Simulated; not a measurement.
## Mg3SnO in the anti-perovskite structure (space group Pm-3m, No. 221; a hypothetical phase, not in the database extracts checked)

```
Mg3SnO
1.0
    4.34695     0.00000     0.00000
    0.00000     4.34695     0.00000
    0.00000     0.00000     4.34695
Mg Sn O
3 1 1
Cartesian
  0.00000   2.17347   2.17347
  2.17347   0.00000   2.17347
  2.17347   2.17347   0.00000
  0.00000   0.00000   0.00000
  2.17347   2.17347   2.17347
```

All numbers come from PBEsol (PAW; 420 eV plane waves; scalar-relativistic without spin-orbit coupling). Γ-centred 11×11×11 mesh, Fermi–Dirac width 0.05 eV.

| Item | Result |
|---|---|
| Volume per atom | 16.43 Å³ |
| Density | 4.20 g/cm³ |
| Band gap | zero |
| Total energy | -2449.930 eV/atom (σ→0; compares only within this code and set-up) |

Stability against distortions was not tested. All final runs are without spin polarisation. The zero or small gap of Mg3SnO can change with the level of theory.
